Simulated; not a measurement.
# Amorphous Si$_{30}$N$_{44}$Ge$_{3}$

The cell was made by melting and quenching with the CHGNet potential and then relaxed with DFT. N atoms were pushed apart under 1.9 Å during the dynamics, to hinder bonds among them. The hot cell started wider than the set density and was brought back towards it in steps. It is the lowest in DFT energy of 2 quenches. It is a model cell: composition and starting density were chosen by hand, and all elements were melted together. No dispersion term was used.

Methods: PBE, scalar-relativistic without spin-orbit coupling; r2SCAN, scalar-relativistic without spin-orbit coupling; HSE06, scalar-relativistic without spin-orbit coupling. Geometry, pressure, stress and energy are those of the PBE run. Its sampling: a 2×2×2 Γ-centred mesh; Fermi-Dirac width 0.02 eV; no spin polarisation. Other functionals are single points at the zone centre (r2SCAN at 500 eV; exact exchange cut at the cell's faces), free to take moments where seeds were set. At PBE the levels at the filled edge of the gap are localised (band-tail or defect states), and the nearest spread-out levels lie 1.2 eV apart at the zone centre.

```yaml
number_of_atoms_in_the_cell: 77
Density (held, not predicted): 3.15 g/cm³
volume_per_atom: 11.48 Å³
Pressure on a 2×2×2 Γ-centred mesh: -0.30 GPa
Largest force and stress component on that mesh (the relaxation ran on the zone centre alone): 0.11 eV/Å and 3.3 GPa
Energy relative to beta Si3N4 + beta Ge3N4 (lowest mix at this level among the phases computed, not always the ambient ones): 0.360 eV/atom
Level gap on a 2×2×2 Γ-centred mesh (PBE): 0.77 eV
Level gap at the zone centre (PBE): 0.77 eV
Level gap at the zone centre (r2SCAN): 0.98 eV
Level gap at the zone centre (HSE06): 1.83 eV
```

Bonds are counted up to Si-Si 2.60 Å, Si-N 2.30 Å, Si-Ge 2.70 Å, N-N 1.70 Å, N-Ge 2.29 Å, Ge-Ge 2.81 Å. Two cations that share two anions don't count as bonded, nor two that share one unless they lie closer than Si-Si 2.38 Å, Si-Ge 2.47 Å, Ge-Ge 2.57 Å.

- Mean coordination of Si by anions = 4.10 (1 with 3, 25 with 4, 4 with 5)
- Mean coordination of N = 3.05 (2 with 2, 38 with 3, 4 with 4)
- Mean coordination of Ge by anions = 3.67 (1 with 3, 2 with 4)
- Mean Si-N bond = 1.778 Å (spread 0.084 Å, 123 counted)
- Mean N-Ge bond = 1.908 Å (spread 0.140 Å, 11 counted)

Its density started from a set value of 3.15 g/cm³. The quench (nominally 380 K/ps over its main leg) was far faster than any real one, so the model tends to hold more defects than a real film. A cell of this size samples the disorder only roughly. The volume was held where the preparation left it, at a PBE pressure of -0.3 GPa (tension). Stress components on the final sampling reach 3.3 GPa.
